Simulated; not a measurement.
Consider interstitial Li in wurtzite AlN, charge state +1. Method: PBE, PAW (plane waves to 420 eV).

Settings: 72 host sites, the relaxed PBE lattice, the Γ point alone, smearing 0.01 eV, spin-restricted, no image-charge correction. Energies are static. The charge state is imposed; whether it is stable for some Fermi level was not computed. Sites that were not tried may lie lower.

Barriers: single points on a 2×2×2 k-point mesh shifted by half a step along c at the bands' geometries.

The step: one Li atom jumps by itself; the atom moves 2.50 Å along (0.00, 0.00, -0.50) of the unit cell; the moving atom starts with neighbours 3 Al at 2.26, 3 Al at 2.36; 3 N at 1.93, 3 N at 2.48 Å and ends with 3 Al at 2.26, 3 Al at 2.36; 3 N at 1.93, 3 N at 2.48 Å.

Give the migration barrier of this step at the level PBE, PAW.

1.42 eV, the same both ways. At the saddle the moving atom has neighbours 3 Al at 2.02; 3 N at 1.83 Å. The saddle point's order was not checked, and it lies on a symmetry element of the cell, where a band can be held.
